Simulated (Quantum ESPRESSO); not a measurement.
Quantum ESPRESSO run on the (001) slab of CsPbBr3 (cut from a parent of space group no. 221; 10 atoms in the cell): self-consistent single point.

Computed with PBE, PseudoDojo standard norm-conserving (PBE) pseudopotentials (plane waves; Quantum ESPRESSO).

The change in words: vacuum of 4 angstrom (first run: 16 Å). Reference geometry:
```xyz
10
Lattice="5.8891 0.0000 0.0000 0.0000 5.8891 0.0000 0.0000 0.0000 24.9229" Properties=species:S:1:pos:R:3 pbc="T T T"
Cs     0.0000     0.0000    10.9743
Cs     0.0000     0.0000    16.9229
Pb     2.9446     2.9446     8.0000
Pb     2.9446     2.9446    13.9486
Br     2.9446     2.9446    10.9743
Br     0.0000     2.9446     8.0000
Br     2.9446     0.0000     8.0000
Br     2.9446     2.9446    16.9229
Br     0.0000     2.9446    13.9486
Br     2.9446     0.0000    13.9486
```

Reference input (self-consistent single point, DFT, PBE, plane waves, PseudoDojo standard norm-conserving (PBE) pseudopotentials): ecutwfc = 65 Ry; occupations = smearing; smearing = methfessel-paxton; degauss = 0.0099958 Ry; mixing_mode = local-TF; potentials = {Cs: Cs.upf, Pb: Pb.upf, Br: Br.upf}; K_POINTS = automatic 3 3 1 0 0 0; conv_thr = 1e-11 Ry; mixing_beta = 0.3. This run's input differs from it in these lines:

```diff
@@ -28,12 +28,12 @@
 ATOMIC_POSITIONS crystal
-Cs    0.000000000    0.000000000    0.440330000
-Cs    0.000000000    0.000000000    0.679010000
-Pb    0.500000000    0.500000000    0.320990000
-Pb    0.500000000    0.500000000    0.559670000
-Br    0.500000000    0.500000000    0.440330000
-Br    0.000000000    0.500000000    0.320990000
-Br    0.500000000    0.000000000    0.320990000
-Br    0.500000000    0.500000000    0.679010000
-Br    0.000000000    0.500000000    0.559670000
-Br    0.500000000    0.000000000    0.559670000
+Cs    0.000000000    0.000000000    0.384921000
+Cs    0.000000000    0.000000000    0.845236000
+Pb    0.500000000    0.500000000    0.154764000
+Pb    0.500000000    0.500000000    0.615079000
+Br    0.500000000    0.500000000    0.384921000
+Br    0.000000000    0.500000000    0.154764000
+Br    0.500000000    0.000000000    0.154764000
+Br    0.500000000    0.500000000    0.845236000
+Br    0.000000000    0.500000000    0.615079000
+Br    0.500000000    0.000000000    0.615079000
 K_POINTS automatic
@@ -43,3 +43,3 @@
    0.000000000     1.000000000     0.000000000
-   0.000000000     0.000000000     4.232007232
+   0.000000000     0.000000000     2.194359146
```

Log, with long lists cut:

```
     Self-consistent Calculation

     iteration #  1     ecut=    65.00 Ry     beta= 0.30

     Threshold (ethr) on eigenvalues was too large:
     Diagonalizing with lowered threshold

     total energy              =    -562.84722037 Ry
     estimated scf accuracy    <       0.32891605 Ry

     iteration #  2     ecut=    65.00 Ry     beta= 0.30

     negative rho (up, down):  2.313E-05 0.000E+00

     total energy              =    -562.75474662 Ry
     estimated scf accuracy    <       0.21028078 Ry

     iteration #  3     ecut=    65.00 Ry     beta= 0.30

     total energy              =    -562.78519172 Ry
     estimated scf accuracy    <       0.01466041 Ry

   [... 22 blocks of this kind left out ...]

     iteration # 26     ecut=    65.00 Ry     beta= 0.30

     total energy              =    -562.78592312 Ry
     estimated scf accuracy    <          1.1E-11 Ry

     iteration # 27     ecut=    65.00 Ry     beta= 0.30
     End of self-consistent calculation

     the Fermi energy is     3.1069 ev

!    total energy              =    -562.78592312 Ry
     estimated scf accuracy    <          3.9E-12 Ry
     smearing contrib. (-TS)   =       0.00000000 Ry
     internal energy E=F+TS    =    -562.78592312 Ry

     convergence has been achieved in  27 iterations

     Forces acting on atoms (cartesian axes, Ry/au):

     atom    1 type  1   force =     0.00000000    0.00000000    0.00017235
     atom    2 type  1   force =     0.00000000    0.00000000   -0.00404531
     atom    3 type  2   force =     0.00000000    0.00000000    0.00856752
     atom    4 type  2   force =     0.00000000    0.00000000    0.02000553
     atom    5 type  3   force =     0.00000000    0.00000000   -0.02742489
   [... lines left out ...]

     Total force =     0.036073     Total SCF correction =     0.000004

          total   stress  (Ry/bohr**3)                   (kbar)     P=        2.59
   0.00002371   0.00000000   0.00000000            3.49        0.00        0.00
   0.00000000   0.00002371   0.00000000            0.00        3.49        0.00
   0.00000000   0.00000000   0.00000533            0.00        0.00        0.78

   JOB DONE.
```

The run converged in 27 iterations. Against the reference run the free energy goes down by 14.2 meV/atom, the largest force goes from 0.493 to 0.705 eV/Å and the gap on the mesh goes from 3.112 to 2.584 eV. Both gaps are too wide: the 3 3 1 mesh leaves out the zone corner M, onto which the band edges of the cubic perovskite (at R) fold in a (001) slab. The full log also holds: “c_bands:  3 eigenvalues not converged”.

The starting cell comes from a database of computed structures (which also holds hypothetical and non-ambient phases and stackings), without a prior relaxation at this level. The slab is cut from that crystal, and its faces are unrelaxed. Its lattice was rescaled in the plane by a random factor within 2.5 % of one. Spin-orbit coupling is off. Spin polarisation is off, though cut faces can carry moments; a gap of a slab can lie between surface states. The two faces of this cut differ, and no dipole correction was used.

Cost on one core of a shared machine: roughly 3 min.
